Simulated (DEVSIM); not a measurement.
Device: TiN/HfO2/p-Ge capacitor, at 300 K.

Layer 1 from the left is HfO2, thickness (nm) 8.70. Layer 2 from the left is Ge, thickness (nm) 4000, Na (cm⁻³) 2.2e16.

Metal gate on the left, work function 4.7 eV. Fixed charge at the semiconductor interface -1.5e10 cm⁻² (in units of +e); no interface traps.

This is a model device: material constants are rounded textbook-type values typed into the input, and sizes, dopings and lifetimes were drawn at random. Values at 300 K.

HfO2: gap (eV) 5.7, affinity (eV) 2.5, permittivity 22. Ge: gap (eV) 0.664, affinity (eV) 4, permittivity 16, Nc (cm⁻³) 1.04e19, Nv (cm⁻³) 6e18.

Simulated with DEVSIM: 1D Poisson equation in equilibrium, Boltzmann statistics, complete ionisation; no quantum confinement or tunnelling. Metal contacts follow the ideal Schottky-Mott rule: no Fermi-level pinning, no interface dipoles.

Q: What does the simulation give for the threshold voltage (band bending 2φF), the minimum of the low-frequency capacitance, the flat-band voltage?

A: threshold voltage (band bending 2φF) 0.57 V; minimum of the low-frequency capacitance 0.0992 μF/cm²; flat-band voltage 0.18 V.
